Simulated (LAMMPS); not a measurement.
Liquid films of Ni at 1730 K.

Interatomic potentials used:
- EAM-type CuNi.eam.alloy: classical MD, pair style eam/alloy, file CuNi.eam.alloy (LAMMPS); Onat and Durukanoglu, J Phys Cond Matt, 26, 035404 (2014)
- EAM-type universal-3 set of Foiles, Baskes and Daw: classical MD, pair style eam, the elements' _u3.eam files (universal-3 set of Foiles, Baskes and Daw) (LAMMPS); Foiles et al, Phys Rev B, 33, 7983 (1986)
- MEAM Ni.meam: classical MD, pair style meam, file Ni.meam (LAMMPS)

```csv
potential,surface tension,excess energy,rough cost (ms per atom and simulated ps)
EAM-type CuNi.eam.alloy,2.74 ± 0.04 N/m,3.1 J/m²,1 to 3
"EAM-type universal-3 set of Foiles, Baskes and Daw",0.86 ± 0.03 N/m,1.3 J/m²,0.3 to 1
MEAM Ni.meam,0.87 ± 0.03 N/m,1.7 J/m²,1 to 3
```

Costs are rough: whole-run CPU time with set-up and analysis, from shared machines, in bands a factor of about three wide.

The ± values are statistical; the model's systematic error is not in them.
